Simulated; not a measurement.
Start of a relaxation of (SrO)6/(BaO)6 rock salt (001) superlattice on BaO:

```xyz
24
Lattice="3.9412 0.0000 0.0000 0.0000 3.9412 0.0000 0.0000 0.0000 31.3648" Properties=species:S:1:pos:R:3 pbc="T T T"
Sr     0.0000     0.0000     0.0000
O      1.9706     1.9706     0.0000
Sr     1.9706     1.9706     2.4406
O      0.0000     0.0000     2.4406
Sr     0.0000     0.0000     4.8812
O      1.9706     1.9706     4.8812
Sr     1.9706     1.9706     7.3218
O      0.0000     0.0000     7.3218
Sr     0.0000     0.0000     9.7624
O      1.9706     1.9706     9.7624
Sr     1.9706     1.9706    12.2031
O      0.0000     0.0000    12.2031
Ba     0.0000     0.0000    14.8168
O      1.9706     1.9706    14.8168
Ba     1.9706     1.9706    17.6037
O      0.0000     0.0000    17.6037
Ba     0.0000     0.0000    20.3905
O      1.9706     1.9706    20.3905
Ba     1.9706     1.9706    23.1774
O      0.0000     0.0000    23.1774
Ba     0.0000     0.0000    25.9642
O      1.9706     1.9706    25.9642
Ba     1.9706     1.9706    28.7511
O      0.0000     0.0000    28.7511
```

The numbers are results of PBE (plane waves to 420 eV, PAW), not measurements. Spin–orbit coupling is left out. Its k-point mesh 6×6×1, Fermi–Dirac width 0.01 eV.

Held fixed: cell quantities a, b, angles; free forces relaxed under 0.02 eV/Å.

What does it relax into, and how much energy is released?

The energy falls by 0.110 eV, and the end has space group P4/nmm, which the start had and the run cannot lower.

```xyz
24
Lattice="3.9412 0.0000 0.0000 0.0000 3.9412 0.0000 0.0000 0.0000 31.7546" Properties=species:S:1:pos:R:3 pbc="T T T"
Sr     0.0000     0.0000    -0.0896
O      1.9706     1.9706    -0.0694
Sr     1.9706     1.9706     2.4200
O      0.0000     0.0000     2.4113
Sr     0.0000     0.0000     4.9238
O      1.9706     1.9706     4.9279
Sr     1.9706     1.9706     7.4309
O      0.0000     0.0000     7.4268
Sr     0.0000     0.0000     9.9347
O      1.9706     1.9706     9.9434
Sr     1.9706     1.9706    12.4444
O      0.0000     0.0000    12.4241
Ba     0.0000     0.0000    15.0780
O      1.9706     1.9706    15.0207
Ba     1.9706     1.9706    17.8786
O      0.0000     0.0000    17.9096
Ba     0.0000     0.0000    20.6580
O      1.9706     1.9706    20.6364
Ba     1.9706     1.9706    23.4513
O      0.0000     0.0000    23.4729
Ba     0.0000     0.0000    26.2307
O      1.9706     1.9706    26.1997
Ba     1.9706     1.9706    29.0313
O      0.0000     0.0000    29.0886
```
